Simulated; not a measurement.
## What uniaxial strain ε_zz = −3.00 % does to Ba

Take Ba in the bcc (W type) structure (space group Im-3m, No. 229; a = 5.0241 Å; relaxed with 0.1 eV smearing) as the base. Axes: x, y, z lie along the cube axes.

Perturbation: the cell is compressed by 3.00 % along z with no lateral relaxation, atoms relaxed at fixed cell.

Method: Kohn–Sham DFT with the PBE functional, run with PAW and 420 eV plane waves, scalar-relativistic without spin-orbit coupling. Γ-centred 19×19×19 mesh, Fermi–Dirac width 0.1 eV.

```tsv
quantity	base	changed	shift
volume per atom	63.41 Å³	61.51 Å³	-1.90 Å³
space group	Im-3m (No. 229)	I4/mmm (No. 139)	–
shortest interatomic distance	4.351 Å	4.308 Å	-0.043 Å
energy relative to the base (free energy F)	0 meV/atom	+2.2 meV/atom	+2.2 meV/atom
pressure (mean of the normal stresses, compression positive)	0.0 GPa	0.3 GPa	+0.3 GPa
band gap	zero	zero	–
stress (xx, yy, zz, yz, xz, xy; compression positive)	–	(0.2, 0.2, 0.4, 0.0, 0.0, 0.0) GPa	–
```

Cost of the whole job for the changed cell (relaxation, final SCF and bands): very roughly 18 core-seconds.

Stability against distortions was not tested.
